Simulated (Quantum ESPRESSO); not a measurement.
## Short convergence ladders for Y (P6_3/mmc, 2 atoms in the cell)

```
CELL_PARAMETERS angstrom
      1.81953    -3.15151     0.00000
      1.81953     3.15151     0.00000
      0.00000     0.00000     5.71281
ATOMIC_POSITIONS crystal
  Y  0.33333 0.66667 0.25000
  Y  0.66667 0.33333 0.75000
```

Base method: PBE, SSSP 1.1.2 efficiency (PBE) pseudopotentials (plane waves; Quantum ESPRESSO).

Base settings: ecutwfc = 40 Ry; ecutrho = 320 Ry; occupations = smearing; smearing = gaussian; degauss = 0.0073499 Ry; potentials = {Y: Y_pbe_v1.uspp.F.UPF}; K_POINTS = automatic 5 5 3 0 0 0; conv_thr = 1e-10 Ry; mixing_beta = 0.3.

The count of work is k-points × plane waves × bands × iterations; it is no time. Core times come from one kind of shared machine, to one figure; runs under 30 s give none.

**Zone-centre phonons against the mesh**

In this ladder: ph.x.tr2_ph = 1e-14; ph.x.fildyn = dyn.G; dynmat.x.fildyn = dyn.G; dynmat.x.asr = simple.

Frequencies are those of the unrelaxed cell, without the LO-TO term of polar crystals.

Only quantities that move along the ladder and can be compared are tabulated.

| K_POINTS | highest zone-centre frequency (cm⁻¹) | core time / last (rough) |
|---|---|---|
| automatic 3 3 2 0 0 0 | 138.4 | 0.05 |
| automatic 4 4 2 0 0 0 | 122.3 | 0.06 |
| automatic 4 4 3 0 0 0 | 136.8 | 0.06 |
| automatic 7 7 4 0 0 0 | 144.1 | 0.1 |
| automatic 10 10 6 0 0 0 | 148.9 | 0.2 |
| automatic 15 15 9 0 0 0 | 146.3 | 0.6 |
| automatic 19 19 11 0 0 0 | 146.7 | 1 |

Coarsest K_POINTS that holds the highest zone-centre frequency within 2 cm⁻¹ of the last step, with all finer ones: automatic 15 15 9 0 0 0; the step before is off by 2.2 cm⁻¹.

**The size of a vacancy's supercell**

On Y (P6_3/mmc, 4 atoms in the cell), and larger cells.

Steps: 2 x 1 x 1 supercell, one Y atom taken out, nothing relaxed; 2 x 2 x 1 supercell, one Y atom taken out, nothing relaxed; and so on, with the mesh thinned roughly in proportion. Mesh divisions are whole numbers, so the k-point density shifts between steps; in a metal on so coarse a mesh, the changes below mix the effects of cell size and mesh.

Only quantities that move along the ladder and can be compared are tabulated.

| atoms | unrelaxed vacancy energy (eV) | count of work / last | core time / last (rough) |
|---|---|---|---|
| 4 | 1.900 | 0.044 | 0.03 |
| 8 | 2.256 | 0.059 | 0.07 |
| 16 | 1.995 | 0.25 | 0.3 |
| 24 | 1.912 | 1.0 | 1 |

Smallest size that holds the unrelaxed vacancy energy within 0.1 eV: not settled: the last two steps still differ by 0.083 eV, over half the tolerance, so the ladder does not show it.

On the base run: the starting cell has typed, rounded lattice constants, without a prior relaxation at this level. Its lattice was rescaled by up to half a per cent. Without a gap this mesh is coarse (it stands for a supercell whose shortest vector is 17 Å).
